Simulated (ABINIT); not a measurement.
Several settings converged on HfB₂ (P6/mmm, 3 atoms in the cell)

```yaml
crystal:
  lattice:
    - [1.57471, -2.72748, 0.00000]
    - [1.57471, 2.72748, 0.00000]
    - [0.00000, 0.00000, 3.49044]
  atoms:
    - { symbol: Hf, position: [0.00000, 0.00000, 0.00000] }
    - { symbol: B, position: [0.33333, 0.66667, 0.50000] }
    - { symbol: B, position: [0.66667, 0.33333, 0.50000] }
```

Base method: PBE, norm-conserving pseudopotentials (PseudoDojo nc-sr-05 PBE standard) (plane waves; ABINIT).

Base settings: pseudos = [Hf.upf, B.upf]; ecut = 38 Ha; ixc = 11; occopt = 7; tsmear = 0.1 eV; ngkpt = 6 6 5; nshiftk = 1; shiftk = 0 0 0; potentials = PseudoDojo nc-sr-05 PBE standard; nband = 14.

Core times come from one kind of shared machine, to one figure; runs under 30 s give none.

**Zone-centre phonons against the cutoff**

In this ladder: toldfe = default; prtwf = default; prtden = default; istwfk = *1; tolvrs1 = 1e-16; ndtset = 2; prtwf1 = 1; getwfk2 = 1; kptopt2 = 2.

The mesh stays at the base's, so the ladder's end is converged at best in this setting alone.

Frequencies are those of the unrelaxed cell, without the LO-TO term of polar crystals.

Only quantities that move along the ladder and can be compared are tabulated.

| ecut | highest zone-centre frequency (cm⁻¹) | core time / last (rough) |
|---|---|---|
| 19 Ha | 742.0 | 0.2 |
| 27 Ha | 756.3 | 0.2 |
| 38 Ha | 749.6 | 0.4 |
| 57 Ha | 749.7 | 1 |

Coarsest ecut that holds the highest zone-centre frequency within 5 cm⁻¹ of the last step, with all finer ones: 38 Ha, at about 0.4 of the last step's time; the step before is off by 6.6 cm⁻¹.

**The force threshold of a relaxation**

On HfB2 (P6mm, 3 atoms in the cell): one atom moved by 0.15 angstrom.

In this ladder: toldfe = default; tolvrs = 1e-11; ionmov = 3; ntime = 40.

The mesh stays at the base's, so the ladder's end is converged at best in this setting alone.

Only quantities that move along the ladder and can be compared are tabulated.

```csv
tolmxf,largest force left (eV/Å),relaxation steps,core time / last (rough)
0.00389 Ha/bohr,0.0227,3,0.8
0.000972 Ha/bohr,0.0227,3,0.7
0.000389 Ha/bohr,0.0002,4,0.7
1.94e-05 Ha/bohr,0.0002,4,1
```

Coarsest tolmxf that holds the largest force left within 0.01 eV/Å of the last step, with all finer ones: 0.000389 Ha/bohr; the step before is off by 0.022 eV/Å.

On the base run: the starting cell has typed, rounded lattice constants, without a prior relaxation at this level. Its lattice was rescaled by up to half a per cent. Without a gap this mesh is coarse (it stands for a supercell whose shortest vector is 17 Å).
